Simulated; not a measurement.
**Au: response to strain**

The reference is Au in the fcc (Cu type) structure (space group Fm-3m, No. 225; a = 4.083 Å; relaxed with 0.1 eV smearing). Axes: x, y, z lie along the cube axes.

Strains are applied to the cell and any free atomic positions relax; under biaxial strain the out-of-plane vector relaxes too.

Level of theory: PBEsol/PAW, no spin-orbit coupling.

Candidates:
(a) biaxial strain −0.50 %, plane normal [001], relaxed out of plane
(b) biaxial strain +2.50 %, plane normal [001], relaxed out of plane
(c) biaxial strain −2.00 %, plane normal [001], relaxed out of plane
(d) biaxial strain +3.00 %, plane normal [001], relaxed out of plane

Task: Order them by out-of-plane strain, lowest first.

Result: (d) biaxial strain +3.00 %, plane normal [001], relaxed out of plane (-5.21 %), (b) biaxial strain +2.50 %, plane normal [001], relaxed out of plane (-4.34 %), (a) biaxial strain −0.50 %, plane normal [001], relaxed out of plane (+0.84 %), (c) biaxial strain −2.00 %, plane normal [001], relaxed out of plane (+3.39 %)

Whether these cells are dynamically stable was not tested.
